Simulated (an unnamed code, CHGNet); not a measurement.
# MoS2 (R3m, No. 160, 3 atoms in the cell; start mp-1434; a measured phase of this formula has another space group): equilibrium lattice constant a by level of theory

No measured value is used here.

```tsv
level (code)	value (Å)
CHGNet 0.3.0	3.194
LDA (unnamed code)	3.126
PBE (unnamed code)	3.185
r²SCAN+rVV10 (unnamed code)	3.175
```

The crystal itself was run without spin with LDA, PBE, r²SCAN+rVV10; a magnetic state was not tried in these runs. CHGNet 0.3.0: the layers are the same as in the first-principles cells but lie farther apart (c = 26.4 Å). PBE has no dispersion term and also spaces the layers too widely. The constant a lies within the layers and depends little on their spacing. CHGNet 0.3.0: the cell moved over 20 % in volume from its start. CHGNet 0.3.0, PBE: the relaxation could not lower the start's symmetry, so the cell can be a saddle point above a distorted one. Cutoffs differ between the levels. The unnamed code's density-functional and Hartree–Fock values are scalar-relativistic unless marked +SOC, with PAW data made under PBE.

Machine-learned potentials (CHGNet 0.3.0) are trained on DFT data: a solid inside that data is no test of them.

A start named mp-… is a Materials Project structure, which need not be a measured phase.

The unnamed code is a first-principles code.
